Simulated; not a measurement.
```yaml
crystal:
  lattice:
    - [2.96431, 0.00127, 0.01750]
    - [2.96384, 4.64357, -0.09647]
    - [1.33869, 0.88300, 24.99092]
  atoms:
    - { symbol: Ti, position: [0.19144, 0.92695, 0.16453] }
    - { symbol: Ti, position: [0.23585, 0.43536, 0.07176] }
    - { symbol: O, position: [0.94334, 0.24194, 0.03520] }
    - { symbol: O, position: [0.93918, 0.75544, 0.01683] }
    - { symbol: O, position: [0.51224, 0.12716, 0.12849] }
    - { symbol: O, position: [0.52402, 0.62514, 0.10776] }
    - { symbol: Ti, position: [0.11879, 0.91011, 0.34990] }
    - { symbol: Ti, position: [0.15778, 0.41793, 0.25798] }
    - { symbol: O, position: [0.85845, 0.23450, 0.22152] }
    - { symbol: O, position: [0.86855, 0.73463, 0.20067] }
    - { symbol: O, position: [0.42243, 0.12406, 0.31429] }
    - { symbol: O, position: [0.43322, 0.62341, 0.29362] }
    - { symbol: Ti, position: [0.08328, 0.40234, 0.44457] }
    - { symbol: O, position: [0.77096, 0.22907, 0.40805] }
    - { symbol: O, position: [0.78121, 0.72922, 0.38618] }
    - { symbol: O, position: [0.35193, 0.10220, 0.49948] }
    - { symbol: O, position: [0.35139, 0.61158, 0.48009] }
    - { symbol: Ge, position: [0.41954, 0.96680, 0.63405] }
    - { symbol: Ge, position: [0.04173, 0.89488, 0.53336] }
    - { symbol: O, position: [0.76271, 0.14281, 0.59614] }
    - { symbol: O, position: [0.69784, 0.71953, 0.57110] }
    - { symbol: Ge, position: [0.34682, 0.95248, 0.80729] }
    - { symbol: Ge, position: [0.38442, 0.45845, 0.72012] }
    - { symbol: O, position: [0.08656, 0.27433, 0.68474] }
    - { symbol: O, position: [0.10171, 0.76737, 0.66771] }
    - { symbol: O, position: [0.68134, 0.13607, 0.77162] }
    - { symbol: O, position: [0.68815, 0.63689, 0.75554] }
    - { symbol: Ge, position: [0.27027, 0.94204, 0.98150] }
    - { symbol: Ge, position: [0.30891, 0.44671, 0.89442] }
    - { symbol: O, position: [0.00624, 0.26754, 0.85878] }
    - { symbol: O, position: [0.01345, 0.76804, 0.84266] }
    - { symbol: O, position: [0.60207, 0.12814, 0.94589] }
    - { symbol: O, position: [0.61049, 0.62734, 0.92991] }
```

The first 17 atoms are the substrate (TiO2-rut), the rest the film (GeO2-rut).

Values marked by level come from PBE (plane waves to 420 eV, PAW); HSE06 (plane waves to 420 eV, PAW). Geometries and values that name no level are of the first. No spin–orbit coupling; PBE gaps are too small against experiment. Its k-point mesh 9×5×1, Fermi–Dirac width 0.05 eV. HSE06 ran on meshes of its own (4×4×6); its edges and gaps are taken over the mesh and over extra points off it, mostly where PBE has its edges.

### Question
Describe the bonding at the interfaces.

### Answer
A periodic stack without vacuum, rutile GeO2 (1 0 0) on rutile TiO2 (1 0 0) (film strained to the substrate, started from cuts of the bulks and a machine-learned relaxation; slabs Ti5O12 and Ge6O10, which can lie off the formulas): substrate slab Ti5O12, film Ge6O10, surface cells [[0, -1], [1, -1]] and [[0, -1], [1, -1]], film strained by +2.0 and +3.5 %, outermost planes O/O and Ge/Ge as cut, which need not be the usual terminations and can put a slab off its formula.
The interface area comes out as 13.8 Å², the period is 25.00 Å and the heights between the nearest atoms of the two slabs at the two interfaces comes out as 0.85 and 0.88 Å. The Ge–O contacts across the interfaces within 1.22 times the sum of covalent radii is 6, mean 1.93 Å. The relaxed film isn't perfect rutile: it has a stacking fault between its first and second Ge planes above the substrate, and the electronic values below are for this faulted stack. The PBE gap of the stack on the mesh, by band count is 1.49 eV. The Fermi level over the substrate's valence edge (PBE) is +0.83 eV (inside the stack's gap, where the smearing sets its place), the spin-polarised check at this geometry is falls back to no moment and the slope of the mean potential energy in the substrate is -6.6 MV/cm × e. The band offsets is not given, since the film is too thin to average or its bulk reference is missing. The levels of the stack inside the substrate's PBE gap at the listed points (of the film's bands or of the interfaces) is 1.
